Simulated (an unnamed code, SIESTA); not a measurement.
**One structure in several programs: HfAu (P4/nmm, 4 atoms in the cell)**

Self-consistent single point.

```yaml
crystal:
  lattice:
    - [3.48386, 0.00000, 0.00000]
    - [0.00000, 3.48386, 0.00000]
    - [0.00000, 0.00000, 6.32052]
  atoms:
    - { symbol: Hf, position: [0.00000, 0.50000, 0.85158] }
    - { symbol: Hf, position: [0.50000, 0.00000, 0.14842] }
    - { symbol: Au, position: [0.00000, 0.50000, 0.37143] }
    - { symbol: Au, position: [0.50000, 0.00000, 0.62857] }
```

Shared settings, as the unnamed code writes them: kpoints.mp_grid.grid = 8 8 4; magnetization.spin_orbit = true; scf.occupations.method = gaussian; scf.occupations.width = 0.1 eV. Potentials and cutoffs stand in the table.

```csv
code,model,pressure (GPa),largest force (eV/Å),cutoff
unnamed code,"PBEsol with spin-orbit coupling, PAW files made with PBE",-3.55,0.125,default
SIESTA,"GGA PBEsol with spin-orbit coupling, numerical atomic orbitals TZP, PseudoDojo PBEsol fully relativistic norm-conserving potentials (rewritten from UPF to PSML)",–,0.530,grid 300 Ry
```

Size of the force on each atom (eV/Å): Sizes of forces hide their directions.

```tsv
code	Hf1	Hf2	Au3	Au4
unnamed code	0.125	0.125	0.073	0.073
SIESTA	0.530	0.530	0.329	0.329
```

A dash marks a value that a program does not give, or that is left out as unsure.

The spread over the programs that give each value: largest force within 0.405 eV/Å.

SIESTA uses small atom-centred bases, whose incompleteness enters pressures, forces and empty levels differently from a plane-wave cutoff.

The starting cell comes from a database of computed structures (which also holds hypothetical and non-ambient phases and stackings), without a prior relaxation at this level.

Left out of this page: Elk (not drawn, or without a comparable value).

Keys are those of the unnamed code.
